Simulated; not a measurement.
Data:

```xyz
12
Lattice="3.2799 0.0000 0.0000 0.0000 5.2941 0.0000 0.0000 0.0000 21.6278" Properties=species:S:1:pos:R:3 pbc="T T T"
Zn     1.6400     5.4454     7.8753
O      1.6400     1.9787     7.5047
Zn     3.2799     2.6122     8.2976
O      3.2799     4.6018     8.4729
Zn     3.2799     5.2493    10.4506
O      3.2799     1.9475    10.3047
Zn     4.9199     2.6023    11.1772
O      4.9199     4.5945    11.3231
Zn     4.9199     5.2593    13.3302
O      4.9199     1.9548    13.1549
Zn     6.5598     2.7984    13.7525
O      6.5598     4.6257    14.1231
```

No spin polarisation.

The values are results of PBE/PAW, no SOC, earlier PAW set, not measurements. Γ-centred 10×6×1 mesh, Fermi–Dirac width 0.05 eV. The cell is a slab with vacuum along z.

**Question.** Predict the band gap, valence-band top at Γ and layer's space group.

**Answer.** The band gap is 1.04 eV, the valence-band top at Γ (three highest levels, from the VBM) is 0.00, -0.11, -0.29 eV and the layer's space group (with vacuum) is Pmn2_1 (No. 31).

Stability against distortions was not tested. The cell was made from ZnO in the wurtzite structure (space group P6_3mc, No. 186) by this change: a free-standing slab of 3 layers (12 atoms, 4 a layer) is cut normal to the y axis, with 15 Å of vacuum and the in-plane cell held at bulk.
